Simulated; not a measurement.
The parent structure is ZnO in the wurtzite structure (space group P6_3mc, No. 186; a = 3.230 Å, c = 5.215 Å).

It is then changed as follows: every lattice vector is stretched by 4.72 %, atoms relaxed at fixed cell.

Levels (PAW): PBEsol (420 eV, no spin-orbit coupling); r2SCAN (500 eV, without spin-orbit coupling).

The geometry is relaxed with PBEsol.

| Quantity | Result |
|---|---|
| PBEsol lowest conduction level above the VBM at special points | Γ 0.51 eV; A 3.07 eV; M 5.16 eV; L 5.34 eV |
| PBEsol electron mass | 0.098 mₑ (at Γ) |
| PBEsol gap character | direct at Γ |

With r2SCAN at the same geometry, the lowest conduction level above the VBM at special points becomes Γ 1.02 eV; A 3.58 eV; M 5.82 eV; L 5.98 eV (PBEsol: Γ 0.51 eV; A 3.07 eV; M 5.16 eV; L 5.34 eV); the electron mass goes from 0.098 mₑ (at Γ) to 0.16 mₑ (at Γ); the gap character is still direct at Γ.

Single points use the geometry relaxed with PBEsol. The cells carry an imposed strain or load. Effective masses come from finite differences of ±0.01 Å⁻¹. Stability against distortions was not tested.
